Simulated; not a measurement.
**CdTe, element substitutions**

Take CdTe in the zinc blende structure (space group F-43m, No. 216; a = 6.490 Å) as the base.

Each row replaces one element on all its sites; cell and atoms are relaxed.

Levels (PAW, earlier PAW set): PBEsol (420 eV, no SOC); r2SCAN (500 eV, no SOC); PBEsol+SOC (420 eV, spin-orbit coupling included).

Band gaps by level, all at the geometries relaxed with PBEsol:

```tsv
case	PBEsol	r2SCAN	PBEsol+SOC
base	0.65 eV	1.26 eV	0.38 eV
Cd → Cu	zero	zero	zero
Cd → Be	1.84 eV	___	___
```

Task: Some entries are withheld; estimate them.

Result: 
- Cd → Be, r2SCAN: 2.31 eV
- Cd → Be, PBEsol+SOC: 1.54 eV

Single points use the geometry relaxed with PBEsol. The spin-orbit shifts are approximate. With Te present, leaving out spin-orbit coupling can change the band edges. No phonon test of stability was made. As relaxed here, CuTe is a hypothetical phase, not in the database extracts checked. The runs without spin-orbit coupling are not spin-polarised. An odd electron count without spin: CuTe.
